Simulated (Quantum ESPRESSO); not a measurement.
**Several settings converged on CsO2 (I4mm, 3 atoms in the cell)**

```
CELL_PARAMETERS angstrom
      2.18931    -2.18931     3.63781
      2.18931     2.18931     3.63781
     -2.18931    -2.18931     3.63781
ATOMIC_POSITIONS crystal
  Cs 0.00000 0.00687 0.00687
  O  0.00000 0.59234 0.59234
  O  0.00000 0.40766 0.40766
```

Base method: PBEsol, GBRV 1.5 ultrasoft (PBESOL) pseudopotentials (plane waves; Quantum ESPRESSO).

Base settings: ecutwfc = 40 Ry; ecutrho = 200 Ry; occupations = smearing; smearing = fermi-dirac; degauss = 0.0073499 Ry; potentials = {Cs: cs_pbesol_v1.uspp.F.UPF, O: o_pbesol_v1.2.uspp.F.UPF}; K_POINTS = automatic 5 5 5 0 0 0; conv_thr = 1e-10 Ry; mixing_beta = 0.7. All runs are without spin polarisation, though each superoxide ion (O2⁻) holds an unpaired electron: the ladders describe the non-magnetic state, not the magnetic ground state.

The count of work is k-points × plane waves × bands × iterations; it is no time. Core times come from one kind of shared machine, to one figure; runs under 30 s give none.

**Shifted k-point meshes**

Only quantities that move along the ladder and can be compared are tabulated.

```csv
K_POINTS,free energy less the last step's (meV/atom),pressure (GPa),largest difference of a force vector from the last step's (eV/Å),count of work / last,core time / last (rough)
automatic 2 2 2 1 1 1,22.54,-0.55,0.036,0.0054,–
automatic 4 4 4 1 1 1,0.47,-1.04,0.002,0.020,–
automatic 6 6 6 1 1 1,0.02,-1.06,0.000,0.051,–
automatic 8 8 8 1 1 1,0.00,-1.06,0.000,0.10,0.09
automatic 10 10 10 1 1 1,0.00,-1.06,0.000,0.18,0.2
automatic 19 19 19 1 1 1,0.00,-1.06,0.000,1.0,1
```

Coarsest K_POINTS that holds the forces within 0.02 eV/Å of the last step, with all finer ones: automatic 4 4 4 1 1 1, at 0.020 of the last step's count of work; the step before is off by 0.036 eV/Å.

Coarsest K_POINTS that holds the free energy within 2 meV/atom of the last step, with all finer ones: automatic 4 4 4 1 1 1, at 0.020 of the last step's count of work; the step before is off by 23 meV/atom.

Coarsest K_POINTS that holds the pressure within 0.1 GPa of the last step, with all finer ones: automatic 4 4 4 1 1 1, at 0.020 of the last step's count of work; the step before is off by 0.52 GPa.

**The width of Gaussian smearing**

In this ladder: smearing = gaussian; K_POINTS = automatic 8 8 8 0 0 0.

Narrow widths need finer meshes than wide ones, so the last steps can hold mesh noise.

Only quantities that move along the ladder and can be compared are tabulated; pressure and forces are left out.

```tsv
degauss	free energy less the last step's (meV/atom)	energy extrapolated to zero width less the last step's (meV/atom)
0.073499 Ry	-235.39	-98.15
0.036749 Ry	-94.01	-34.15
0.02205 Ry	-42.16	-13.31
0.0073499 Ry	0.00	0.00
```

Widest degauss that holds the energy extrapolated to zero width within 2 meV/atom: not settled: the last two steps still differ by 13 meV/atom, over half the tolerance, so the ladder does not show it.

Widest degauss that holds the free energy within 5 meV/atom: not settled: the last two steps still differ by 42 meV/atom, over half the tolerance, so the ladder does not show it.

**The mesh under tetrahedron occupations**

In this ladder: occupations = tetrahedra_opt; smearing = default; degauss = default.

Only quantities that move along the ladder and can be compared are tabulated.

```csv
K_POINTS,free energy less the last step's (meV/atom),count of work / last,core time / last (rough)
automatic 5 5 5 0 0 0,3.39,0.028,–
automatic 6 6 6 0 0 0,1.76,0.047,0.07
automatic 7 7 7 0 0 0,1.18,0.062,0.07
automatic 10 10 10 0 0 0,0.30,0.16,0.1
automatic 16 16 16 0 0 0,0.03,0.54,0.6
automatic 20 20 20 0 0 0,0.00,1.0,1
```

Coarsest K_POINTS that holds the free energy within 0.5 meV/atom of the last step, with all finer ones: automatic 10 10 10 0 0 0, at 0.16 of the last step's count of work and about 0.1 of the last step's time; the step before is off by 1.2 meV/atom.

On the base run: the starting cell comes from a database of computed structures (which also holds hypothetical and non-ambient phases and stackings), without a prior relaxation at this level. Its lattice was rescaled by up to half a per cent. One atom was moved a little off its site on purpose.

Left out of this page: 2 runs of the series outside the window shown, repeating another row's setting, or not comparable.
